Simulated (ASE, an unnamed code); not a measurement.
A thermal frame of CoSi2 (fluorite type), cell Co32Si64, with the crystal as the starting point [in the CHGNet run: it stayed crystalline; mean temperature 300 K (target 300 K); density 4.91 g/cm³], from MD with the machine-learned potential CHGNet 0.3.0 in ASE at 300 K. DFT level: PBE (plane waves, PAW; the unnamed code).

```
Property                                           Value
-----------------  -------------------------------------
plane-wave cutoff                                 420 eV
k-points                      one point, (1/4, 1/4, 1/4)
Fermi-Dirac width                               0.086 eV
spin               not polarised; no spin-orbit coupling
```

A check of the k-sampling: on the last frame of the same run a denser mesh moved the PBE forces by 0.032 eV/Å rms, the static pressure by -0.09 GPa and the free energy by 2 meV/atom. CHGNet's forces on these frames are only 0.47 times the DFT ones, so the atoms are displaced more than DFT's own dynamics would at this temperature.

```yaml
crystal:
  lattice:
    - [10.75976, 0.00000, 0.00000]
    - [0.00000, 10.75976, 0.00000]
    - [0.00000, 0.00000, 10.75976]
  atoms:
    - { symbol: Co, position: [0.01451, 0.00594, 0.01209] }
    - { symbol: Si, position: [0.11595, 0.38531, 0.38981] }
    - { symbol: Si, position: [0.13322, 0.12095, 0.39936] }
    - { symbol: Co, position: [0.01028, 0.25963, 0.26683] }
    - { symbol: Si, position: [0.13728, 0.13911, 0.15724] }
    - { symbol: Si, position: [0.14403, 0.37866, 0.13135] }
    - { symbol: Co, position: [0.25550, 0.01656, 0.26954] }
    - { symbol: Si, position: [0.38473, 0.37218, 0.14317] }
    - { symbol: Si, position: [0.37475, 0.12071, 0.11886] }
    - { symbol: Co, position: [0.24962, 0.26170, 0.00573] }
    - { symbol: Si, position: [0.39078, 0.11697, 0.40257] }
    - { symbol: Si, position: [0.38613, 0.35399, 0.39065] }
    - { symbol: Co, position: [0.00323, 0.00021, 0.51497] }
    - { symbol: Si, position: [0.12892, 0.37178, 0.88344] }
    - { symbol: Si, position: [0.11845, 0.11106, 0.87466] }
    - { symbol: Co, position: [0.00442, 0.25323, 0.75333] }
    - { symbol: Si, position: [0.13161, 0.12220, 0.64583] }
    - { symbol: Si, position: [0.13256, 0.37450, 0.63238] }
    - { symbol: Co, position: [0.24444, 0.99434, 0.75609] }
    - { symbol: Si, position: [0.36998, 0.36654, 0.64122] }
    - { symbol: Si, position: [0.37849, 0.13405, 0.65855] }
    - { symbol: Co, position: [0.25019, 0.23683, 0.50758] }
    - { symbol: Si, position: [0.36936, 0.12064, 0.87545] }
    - { symbol: Si, position: [0.37645, 0.38223, 0.88424] }
    - { symbol: Co, position: [0.99579, 0.49134, 0.02336] }
    - { symbol: Si, position: [0.13725, 0.87790, 0.39235] }
    - { symbol: Si, position: [0.12766, 0.63731, 0.38927] }
    - { symbol: Co, position: [0.00195, 0.74829, 0.25899] }
    - { symbol: Si, position: [0.14248, 0.61908, 0.13934] }
    - { symbol: Si, position: [0.13358, 0.87774, 0.14378] }
    - { symbol: Co, position: [0.24944, 0.49865, 0.27441] }
    - { symbol: Si, position: [0.38332, 0.87699, 0.13117] }
    - { symbol: Si, position: [0.37185, 0.61998, 0.14746] }
    - { symbol: Co, position: [0.25503, 0.75922, 0.01378] }
    - { symbol: Si, position: [0.38015, 0.62304, 0.37964] }
    - { symbol: Si, position: [0.38173, 0.88409, 0.38930] }
    - { symbol: Co, position: [0.99760, 0.50459, 0.51017] }
    - { symbol: Si, position: [0.10682, 0.86530, 0.89625] }
    - { symbol: Si, position: [0.13684, 0.62111, 0.88846] }
    - { symbol: Co, position: [0.99989, 0.73751, 0.75286] }
    - { symbol: Si, position: [0.11457, 0.61407, 0.63463] }
    - { symbol: Si, position: [0.12900, 0.86704, 0.63203] }
    - { symbol: Co, position: [0.25344, 0.50024, 0.76182] }
    - { symbol: Si, position: [0.37836, 0.88180, 0.64234] }
    - { symbol: Si, position: [0.38039, 0.59978, 0.63803] }
    - { symbol: Co, position: [0.26386, 0.75632, 0.50887] }
    - { symbol: Si, position: [0.37344, 0.63221, 0.89366] }
    - { symbol: Si, position: [0.38221, 0.87089, 0.88676] }
    - { symbol: Co, position: [0.50301, 0.99464, 0.00129] }
    - { symbol: Si, position: [0.63178, 0.36366, 0.36626] }
    - { symbol: Si, position: [0.61913, 0.11836, 0.39978] }
    - { symbol: Co, position: [0.50314, 0.24377, 0.25053] }
    - { symbol: Si, position: [0.63299, 0.11760, 0.13038] }
    - { symbol: Si, position: [0.62785, 0.37444, 0.14216] }
    - { symbol: Co, position: [0.75136, 0.99149, 0.25528] }
    - { symbol: Si, position: [0.88122, 0.37230, 0.14169] }
    - { symbol: Si, position: [0.87649, 0.12833, 0.13597] }
    - { symbol: Co, position: [0.75713, 0.25293, 0.02125] }
    - { symbol: Si, position: [0.88643, 0.11726, 0.37776] }
    - { symbol: Si, position: [0.88724, 0.36867, 0.38743] }
    - { symbol: Co, position: [0.51276, 0.01111, 0.53506] }
    - { symbol: Si, position: [0.63862, 0.37154, 0.89241] }
    - { symbol: Si, position: [0.63835, 0.11904, 0.89179] }
    - { symbol: Co, position: [0.51782, 0.26096, 0.76804] }
    - { symbol: Si, position: [0.64931, 0.13714, 0.65353] }
    - { symbol: Si, position: [0.63051, 0.37507, 0.61215] }
    - { symbol: Co, position: [0.75575, 0.99961, 0.76677] }
    - { symbol: Si, position: [0.87466, 0.36953, 0.63815] }
    - { symbol: Si, position: [0.87831, 0.11971, 0.64146] }
    - { symbol: Co, position: [0.75296, 0.23638, 0.49317] }
    - { symbol: Si, position: [0.89360, 0.12870, 0.89757] }
    - { symbol: Si, position: [0.88470, 0.37037, 0.88654] }
    - { symbol: Co, position: [0.50140, 0.49925, 0.01597] }
    - { symbol: Si, position: [0.63353, 0.87115, 0.38959] }
    - { symbol: Si, position: [0.63336, 0.61911, 0.38580] }
    - { symbol: Co, position: [0.50291, 0.75894, 0.26352] }
    - { symbol: Si, position: [0.63964, 0.61412, 0.13151] }
    - { symbol: Si, position: [0.64061, 0.87454, 0.13322] }
    - { symbol: Co, position: [0.76283, 0.50254, 0.25239] }
    - { symbol: Si, position: [0.88951, 0.87832, 0.12896] }
    - { symbol: Si, position: [0.89193, 0.62373, 0.13448] }
    - { symbol: Co, position: [0.77028, 0.75651, 0.00555] }
    - { symbol: Si, position: [0.87158, 0.62324, 0.38391] }
    - { symbol: Si, position: [0.87538, 0.87035, 0.37122] }
    - { symbol: Co, position: [0.50059, 0.49366, 0.50218] }
    - { symbol: Si, position: [0.63178, 0.86810, 0.88915] }
    - { symbol: Si, position: [0.64577, 0.62262, 0.87325] }
    - { symbol: Co, position: [0.50843, 0.73774, 0.75243] }
    - { symbol: Si, position: [0.62725, 0.61751, 0.63082] }
    - { symbol: Si, position: [0.63121, 0.86269, 0.64045] }
    - { symbol: Co, position: [0.75249, 0.49047, 0.74857] }
    - { symbol: Si, position: [0.87611, 0.86234, 0.62670] }
    - { symbol: Si, position: [0.87562, 0.61550, 0.64250] }
    - { symbol: Co, position: [0.75152, 0.74950, 0.51126] }
    - { symbol: Si, position: [0.87574, 0.61549, 0.87637] }
    - { symbol: Si, position: [0.88259, 0.87250, 0.87923] }
```

Forces from the machine-learned potential CHGNet 0.3.0 on some atoms (eV/Å):

```csv
atom,Fx Fy Fz
Si2,0.775 -0.274 0.133
Si8,-0.363 0.139 -0.390
Si11,-0.164 0.197 -0.300
Si20,0.364 0.054 -0.239
Co31,0.410 -0.110 -0.188
Co40,0.240 0.287 0.556
Co46,-0.119 -0.368 0.257
Si51,0.342 -0.095 -0.816
Si53,-0.240 0.084 0.168
Si59,-0.180 0.046 0.216
Si66,-0.043 -0.289 0.441
Si80,-0.079 -0.083 0.150
Si81,-0.387 0.132 -0.015
Co88,-0.259 0.088 0.515
Si90,-0.076 0.357 -0.014
Si95,0.226 0.037 0.403
```

Task: Give the DFT forces on the same atoms (eV/Å), the static pressure (no kinetic part).

Result: 
| atom | Fx Fy Fz |
|---|---|
| Si2 | 1.537 -0.693 0.267 |
| Si8 | -0.748 0.319 -0.624 |
| Si11 | -0.522 0.497 -0.690 |
| Si20 | 0.941 0.373 -0.501 |
| Co31 | 0.796 -0.509 -0.388 |
| Co40 | 0.349 0.823 1.229 |
| Co46 | -0.026 -0.978 0.412 |
| Si51 | 0.803 -0.224 -1.717 |
| Si53 | -0.564 0.149 0.245 |
| Si59 | -0.129 0.116 0.247 |
| Si66 | 0.152 -0.668 0.985 |
| Si80 | -0.307 -0.098 0.298 |
| Si81 | -0.842 0.664 0.130 |
| Co88 | -0.749 0.204 1.047 |
| Si90 | 0.092 1.042 0.064 |
| Si95 | 0.703 -0.012 0.957 |
* **static pressure (no kinetic part)**: 0.89 GPa
